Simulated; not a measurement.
Consider the following.

```yaml
crystal:
  lattice:
    - [0.00000, 2.28679, 2.28679]
    - [2.28679, 0.00000, 2.28679]
    - [2.28679, 2.28679, 0.00000]
  atoms:
    - { symbol: Zn, position: [0.00000, 0.00000, 0.00000] }
    - { symbol: O, position: [0.75000, 0.75000, 0.75000] }
```

Computed with r2SCAN with spin-orbit coupling, rigid bands (plane waves, PAW). Condition of this run: hydrostatic pressure -2 GPa (the target of the relaxation). Geometry: cell and atoms relaxed with r2SCAN, then loaded as said.

**Question.** What conductivity effective mass do dilute electrons have at 300 K?

**Answer.** 0.193 mₑ.

**Question.** What conductivity effective mass do dilute holes have at 300 K?

**Answer.** 1.79 mₑ.

**Question.** And the band gap?

**Answer.** 1.08 eV at this level; semilocal functionals usually fall short of the measured gap.

Rigid bands, one relaxation time for all states, no polarons.

ZnO under load (space group F-43m) is not the form stable at room temperature and pressure; it is a metastable, high-pressure, high- or low-temperature or hypothetical form.
